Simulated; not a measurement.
# Effect of uniaxial strain ε_xx = +0.30 % on Ge

The reference is Ge in the diamond structure (space group Fd-3m, No. 227; a = 5.7612 Å). Axes: x, y, z lie along the cube axes.

Now apply this change: uniaxial strain ε_xx = +0.30 %, all other strain components held at zero, atoms relaxed at fixed cell.

Computed with PBE (PAW, spin-orbit coupling left out). k-mesh 10×10×10 (Γ-centred); smearing 0.05 eV (Fermi–Dirac).

The energy is nearly the same and the pressure (mean of the normal stresses, compression positive) goes from zero to -0.2 GPa. The band gap is still zero and the stress (xx, yy, zz, yz, xz, xy; compression positive) is (-0.3, -0.1, -0.1, 0.0, 0.0, 0.0) GPa (rough).

Final structure:

```xyz
2
Lattice="0.0000 2.8806 2.8806 2.8892 0.0000 2.8806 2.8892 2.8806 0.0000" Properties=species:S:1:pos:R:3 pbc="T T T"
Ge     0.0000     0.0000     0.0000
Ge     1.4446     1.4403     1.4403
```

A case with no gap was solved on a k-mesh chosen for an insulator, which is coarse for it. Without a gap, meshes like the base's 10×10×10 leave anisotropic stresses uncertain by several tenths of a GPa, and small strain energies with them. No phonon test of stability was made. The zero or small gap of Ge can change with the level of theory.
